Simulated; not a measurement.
Start from AlV$_{2}$C (space group P6_3/mmc, No. 194; a = 2.905 Å, c = 13.135 Å). Axes: x lies along a and z along c of the hexagonal cell.

Structures relaxed with PBE, no spin-orbit coupling.

Base:

Simulated powder pattern, Cu Kα, λ = 1.54184 Å (kinematic, ideal powder, no thermal factors, no anomalous dispersion; the 10 strongest lines at most, above 2 %, up to 2θ = 90°):

```
2θ (°)  I/Imax (%)    hkl
------  ----------  -----
13.48           28  (002)
35.69           18  (100)
36.36          5.3  (101)
41.24           19  (006)
41.39          100  (103)
55.65           17  (106)
64.11           18  (110)
75.28           14  (109)
79.13           15  (116)
79.23           12  (203)
```

After one change:

Simulated powder pattern, Cu Kα, λ = 1.54184 Å (kinematic, ideal powder, no thermal factors, no anomalous dispersion; the 10 strongest lines at most, above 2 %, up to 2θ = 90°):

```csv
2θ (°),I/Imax (%)
13.42,28
35.96,18
36.63,5.3
41.04,20
41.59,100
55.69,17
64.65,18
75.14,15
79.49,15
79.86,12
```

**Question.** What was done to the base?
(A) isotropic strain +3.78 %
(B) biaxial strain −0.75 %, plane normal [001], relaxed out of plane
(C) isotropic strain −2.83 %
(D) tensor shear ε_yz = −1.51 %

**Answer.** B, biaxial strain −0.75 %, plane normal [001], relaxed out of plane. Its volume per atom is 11.88 Å³ against 12.00 Å³, and its space group is P6_3/mmc (No. 194).

No phonon test of stability was made. Seeded moments were not kept for the base. The final runs are not spin-polarised.
